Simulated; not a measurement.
Start from ZnS in the zinc blende structure (space group F-43m, No. 216; a = 5.3569 Å). Axes: x, y, z lie along the cube axes.

All numbers come from PBEsol, scalar-relativistic without spin-orbit coupling, earlier PAW set.

Base values:

| Item | Value |
|---|---|
| Valence-band top at Γ | 0.00, 0.00, 0.00 eV |

One thing is altered: compressive biaxial strain of 1.70 % in the plane normal to [111], as in epitaxy on a mismatched substrate; the out-of-plane cell vector and the atoms relax.

Problem. What does the calculation give for the out-of-plane strain and valence-band top at Γ after the change?

Solution. The out-of-plane strain is +1.12 %; the valence-band top at Γ (three highest levels, from the VBM) becomes 0.00, 0.00, -0.17 eV (base: 0.00, 0.00, 0.00 eV).

The levels and masses belong to the bands next to the band gap. No phonon test of stability was made.
